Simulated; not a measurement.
Consider Nb in the bcc (W type) structure (space group Im-3m, No. 229; relaxed with 0.1 eV smearing).

```
CELL_PARAMETERS angstrom
     -1.65223     1.65223     1.65223
      1.65223    -1.65223     1.65223
      1.65223     1.65223    -1.65223
ATOMIC_POSITIONS crystal
  Nb 0.00000 0.00000 0.00000
```

Cartesian axes are those of the cell as printed.

Level of theory: DFT with r2SCAN, PAW potentials and a 500 eV plane-wave cutoff, scalar-relativistic without spin-orbit coupling.

The change: compressive biaxial strain of 2.50 % in the plane normal to [111], as in epitaxy on a mismatched substrate; the out-of-plane cell vector and the atoms relax.

Q: Estimate the effect on the energy relative to the base.

A: The energy goes up by 5.8 meV/atom.

Q: Estimate the effect on the ratio −ε⊥/ε∥.

A: The ratio −ε⊥/ε∥ is 1.74.

Whether these cells are dynamically stable was not tested. All final runs are without spin polarisation.
